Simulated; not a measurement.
The reference is MoS₂ in the 2H-MoS2 type structure (space group P6_3/mmc, No. 194; a = 3.173 Å, c = 12.437 Å; layered, stacked along the Cartesian z axis).

The other end (x = 1) is MoSe₂ (space group P6_3/mmc, No. 194; layered, stacked along the Cartesian z axis): 20.64 Å³/atom, gap 0.98 eV.

Computed with r2SCAN+rVV10, no SOC.

Base values:

The band gap is 1.01 eV.

One thing is altered: a fraction x = 0.25 of the S sites is given to Se, ordered in a cell of 12 atoms (starting symmetry Pmm2) and fully relaxed.

Starting cell:

```yaml
crystal:
  lattice:
    - [-3.21020, 0.00000, 0.00000]
    - [0.00000, -5.56023, 0.00000]
    - [0.00000, 0.00000, 12.58237]
  atoms:
    - { symbol: Mo, position: [0.00000, 0.66667, 0.25000] }
    - { symbol: Mo, position: [0.50000, 0.16667, 0.25000] }
    - { symbol: Mo, position: [0.50000, 0.83333, 0.75000] }
    - { symbol: Mo, position: [0.00000, 0.33333, 0.75000] }
    - { symbol: S, position: [0.00000, 0.66667, 0.62491] }
    - { symbol: Se, position: [0.50000, 0.16667, 0.62491] }
    - { symbol: S, position: [0.50000, 0.83333, 0.12491] }
    - { symbol: S, position: [0.00000, 0.33333, 0.12491] }
    - { symbol: S, position: [0.50000, 0.83333, 0.37509] }
    - { symbol: S, position: [0.00000, 0.33333, 0.37509] }
    - { symbol: S, position: [0.00000, 0.66667, 0.87509] }
    - { symbol: Se, position: [0.50000, 0.16667, 0.87509] }
```

Question: How does this affect the band gap, and how far does the volume deviate from the linear interpolation between the two ends?

Answer: The band gap drops by 0.15 eV (1.01 eV → 0.86 eV); the deviation of the volume from the linear (Vegard-type) interpolation amounts to +0.1 %.

These are small ordered cells, not random alloys; other orderings at the same x differ. Whether these cells are dynamically stable was not tested.
